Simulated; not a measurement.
## Short convergence ladders for BiSb (R3m, 2 atoms in the cell)

```
BiSb
1.0
    2.21516     1.27893     3.95527
   -2.21516     1.27893     3.95527
    0.00000    -2.55785     3.95527
Sb Bi
1 1
Direct
  0.76803   0.76803   0.76803
  0.23196   0.23196   0.23196
```

Base method: LDA (PW92), default PAW files made with PBE (plane waves).

Base settings: basis.ecutwfc = 420 eV; kpoints.mp_grid.grid = 7 7 7; hamiltonian.xc = lda; hamiltonian.pseudopotentials = {kind: paw} (the program's default PAW files); scf.occupations.method = fermi_dirac; scf.occupations.width = 0.1 eV.

The count of work is k-points × plane waves × bands × iterations; it is no time. Core times come from one kind of shared machine, to one figure; runs under 30 s give none.

**The force threshold of a relaxation**

On BiSb (R3m, 2 atoms in the cell): one atom moved by 0.15 angstrom.

In this ladder: relax = atoms.

The mesh stays at the base's, so the ladder's end is converged at best in this setting alone.

Only quantities that move along the ladder and can be compared are tabulated.

| relax.f_tol | largest force left (eV/Å) | relaxation steps |
|---|---|---|
| 0.2 eV/Å | 0.0267 | 4 |
| 0.05 eV/Å | 0.0267 | 5 |
| 0.02 eV/Å | 0.0015 | 5 |
| 0.005 eV/Å | 0.0010 | 5 |
| 0.001 eV/Å | 0.0007 | 6 |

Coarsest relax.f_tol that holds the largest force left within 0.02 eV/Å of the last step, with all finer ones: 0.02 eV/Å; the step before is off by 0.026 eV/Å.

**The size of a vacancy's supercell**

On BiSb (R3m, 4 atoms in the cell), and larger cells.

Steps: 2 x 1 x 1 supercell, one Sb atom taken out, nothing relaxed; 2 x 2 x 1 supercell, one Sb atom taken out, nothing relaxed; and so on, with the mesh thinned in proportion.

Only quantities that move along the ladder and can be compared are tabulated.

```csv
atoms,energy of the cell with the vacancy less the whole one (holds the removed atom on the program's zero: only its change counts) (eV),count of work / last,core time / last (rough)
4,6337.621,0.085,–
8,6337.551,0.21,0.3
16,6337.554,0.30,0.2
24,6337.481,1.0,1
```

Smallest size that holds the energy of the cell with the vacancy less the whole one (holds the removed atom on the program's zero: only its change counts) within 0.1 eV: not settled: the last two steps still differ by 0.073 eV, over half the tolerance, so the ladder does not show it.

On the base run: the starting cell comes from a database of computed structures (which also holds hypothetical and non-ambient phases and stackings), without a prior relaxation at this level. Its lattice was rescaled by up to half a per cent. A gap is left out here, as mesh or smearing make it unsure.

Keys are those of the program.
